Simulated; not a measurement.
Unnamed-code run on FeNi (R3m, 2 atoms in the cell): self-consistent single point.

Computed with PBEsol, default PAW files made with PBE (plane waves; the unnamed code).

The change in words: lattice scaled by 0.98; basis.ecutwfc: 420 eV → 380 eV. Reference geometry:
```
FeNi
1.0
    1.25164     0.72264     4.11099
   -1.25164     0.72264     4.11099
    0.00000    -1.44527     4.11099
Fe Ni
1 1
Direct
  0.00405   0.00405   0.00405
  0.50000   0.50000   0.50000
```
Moments meant for the start (each program seeds them in its own way; μB, in the order of the atoms Fe Ni): 4.0 2.0.

Reference input (self-consistent single point, DFT, PBEsol, plane waves, default PAW files made with PBE): basis.ecutwfc = 420 eV; kpoints.mp_grid.grid = 9 9 9; hamiltonian.xc = pbesol; hamiltonian.pseudopotentials = {kind: paw} (the program's default PAW files); magnetization.spin_polarized = true; scf.occupations.method = fermi_dirac; scf.occupations.width = 0.1 eV. This run's input differs from it in these lines:

Unnamed-code input:
```diff
@@ -2,5 +2,5 @@
   lattice:
-    - [1.251640, 0.722635, 4.110989]
-    - [-1.251640, 0.722635, 4.110989]
-    - [0.000000, -1.445269, 4.110989]
+    - [1.226607, 0.708182, 4.028769]
+    - [-1.226607, 0.708182, 4.028769]
+    - [0.000000, -1.416364, 4.028769]
   atoms:
@@ -9,3 +9,3 @@
 basis:
-  ecutwfc: 420.0
+  ecutwfc: 380.0
 kpoints:
```

Output, abridged:

```
SCF iter   1: F=—  HF=-10254.141932 eV  |F-HF|=—  |Δ(HF+E_count)|=         —  Δρ=2.41e-1 (↑2.41e-1 ↓1.13e-1)  dr2=3.19e0  dr2_m=5.63e0  M=2.942 μB ∫|m|=3.040 μB  β_m=0.30  ethr=3.10e-3  ⟨swp⟩=4.3  Hψ=14645  notcnv=0
Mixer restart at iter 1: flushing history
all-band conjugate gradients solve this SCF's bands
preconditioner: auto → none
   [... lines left out ...]
SCF iter  12: F=—  HF=-10253.808608 eV  |F-HF|=—  |Δ(HF+E_count)|=   1.20e-7  Δρ=1.13e-5 (↑9.82e-6 ↓1.13e-5)  dr2=4.81e-8  dr2_m=9.97e-9  M=2.949 μB ∫|m|=3.131 μB  β_m=0.81  ethr=2.59e-9  ⟨swp⟩=2.2  Hψ=5441  notcnv=0  defer=110
SCF iter  13: F=-10253.808608 eV  HF=-10253.808608 eV  |F-HF|=1.63e-8  |Δ(HF+E_count)|=   1.60e-8  Δρ=8.18e-6 (↑2.35e-6 ↓8.18e-6)  dr2=1.83e-8  dr2_m=1.92e-9  M=2.949 μB ∫|m|=3.131 μB  ethr=1.42e-10  ⟨swp⟩=4.6  Hψ=13571  notcnv=0
SCF 1 converged in 13 iterations: F = -10253.808608 eV  dr2 = 1.83e-8
Magnetization: 2.9488 μB (18.4744 up, 15.5256 down)
Absolute magnetization: 3.1320 μB (∫|ρ↑−ρ↓|, with the PAW one-centre terms)
Spin contamination: 0.0458 ħ² per cell (⟨S²⟩ above its minimum at these occupations)
Per-site moments (μB) at R_I (Å): [(2.2621779524649495, 0.9993089137291532), (0.7337333170602187, 0.9993089137291532)]
Free energy (F): -10253.808608 eV
Internal energy: -10253.743101 eV  (E = F + TS)
E sigma→0 (E₀):  -10253.775854 eV
Entropy (-TS):   -0.065507 eV (-32.754 meV/atom)
Fermi energy:    19.619187 eV
--- Forces (eV/Å), atoms counted from 1 ---
  atom   1  Fe    -0.00000000    -0.00000000    -0.51020390
  atom   2  Ni     0.00000000     0.00000000     0.51019202
--- Stress (GPa, compression-positive) ---
        4.054801      -0.000000       0.000000
       -0.000000       4.054801       0.000000
        0.000000       0.000000       6.630714
  P = ⅓ Tr σ = 4.9134 GPa (49.134 kbar)
  The stress holds the Pulay correction. Without it, at fixed plane waves, as pw.x and ABINIT print it: P = 3.9021 GPa
```

The run converged in 13 iterations. Against the reference run the free energy goes down by 2.2 meV/atom, the pressure goes from -7.15 to 4.91 GPa, the largest force goes from 0.395 to 0.510 eV/Å and the size of the net moment goes from 1.55 to 1.47 μB/atom.

The starting cell comes from a database of computed structures (which also holds hypothetical and non-ambient phases and stackings), without a prior relaxation at this level. Its lattice was rescaled by up to half a per cent. One atom was moved a little off its site on purpose. For this run, on top of that: lattice scaled by 0.98. The magnetic order is the one reached from the typed start; others were not searched systematically. The unnamed code's pressure includes its estimate of the finite-basis (Pulay) stress. Without the estimate this run gives 3.90 GPa. The cutoff lies below the one recommended for these files. The small change in free energy mixes the effect of the compression with that of the lower cutoff, so it isn't the energy of compression alone.
